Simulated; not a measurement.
Start of a relaxation of Ru(S,Se)2 alloy cell Ru2SSe3 (pyrite start), prepared with a machine-learned potential:

```
CELL_PARAMETERS angstrom
      5.92107     0.00051     5.92107
      0.00000     5.92158     5.92158
     -5.92158     0.00000     5.92158
ATOMIC_POSITIONS crystal
  Ru 0.01474 0.49018 0.00491
  Ru 0.49938 0.50041 0.49979
  Ru 0.00306 0.50730 0.50274
  Ru 0.49031 0.50264 0.00100
  Ru 0.49031 0.01069 0.99635
  Ru 0.00306 0.99969 0.48996
  Ru 0.00306 0.98691 0.01035
  Ru 0.49031 0.00604 0.49295
  Se 0.57185 0.11877 0.19062
  Se 0.06773 0.12151 0.68924
  S  0.92872 0.88085 0.30957
  Se 0.43054 0.87964 0.81018
  Se 0.81414 0.87281 0.68928
  Se 0.30675 0.88419 0.19157
  Se 0.69230 0.11725 0.81103
  S  0.18912 0.12076 0.30839
  Se 0.30675 0.38482 0.42424
  Se 0.81414 0.37514 0.93791
  S  0.18912 0.61927 0.07085
  Se 0.69230 0.61873 0.57172
  Se 0.30675 0.61749 0.69094
  Se 0.81414 0.62377 0.18695
  S  0.18912 0.38174 0.80987
  Se 0.69230 0.37942 0.30955
```

The numbers are results of r2SCAN (plane waves to 500 eV, PAW), not measurements. Spin–orbit coupling is left out; the runs are not spin-polarised. Its k-point mesh 4×4×4, Fermi–Dirac width 0.01 eV.

Held fixed: nothing of the cell; free forces relaxed under 0.03 eV/Å.

What does it relax into, and how much energy is released?

The energy falls by 0.164 eV, and the end has space group R3, which the start had and the run cannot lower.

```
CELL_PARAMETERS angstrom
      5.89107    -0.00118     5.89107
      0.00000     5.88988     5.88988
     -5.88988     0.00000     5.88988
ATOMIC_POSITIONS crystal
  Ru 0.01141 0.49239 0.00380
  Ru 0.50024 0.49984 0.50008
  Ru 0.00127 0.50701 0.50111
  Ru 0.49438 0.50147 0.00218
  Ru 0.49438 0.00780 0.99635
  Ru 0.00127 0.99984 0.49188
  Ru 0.00127 0.99062 0.00828
  Ru 0.49438 0.00196 0.49586
  Se 0.57382 0.11745 0.19127
  Se 0.06861 0.12093 0.68954
  S  0.92867 0.88089 0.30956
  Se 0.42417 0.88389 0.80806
  Se 0.81242 0.87692 0.68828
  Se 0.30661 0.88531 0.19289
  Se 0.69077 0.11719 0.80885
  S  0.19224 0.11758 0.30838
  Se 0.30661 0.38628 0.42180
  Se 0.81242 0.37585 0.93480
  S  0.19224 0.61614 0.07404
  Se 0.69077 0.61808 0.57396
  Se 0.30661 0.61519 0.69192
  Se 0.81242 0.62238 0.18935
  S  0.19224 0.38180 0.80982
  Se 0.69077 0.38319 0.30796
```
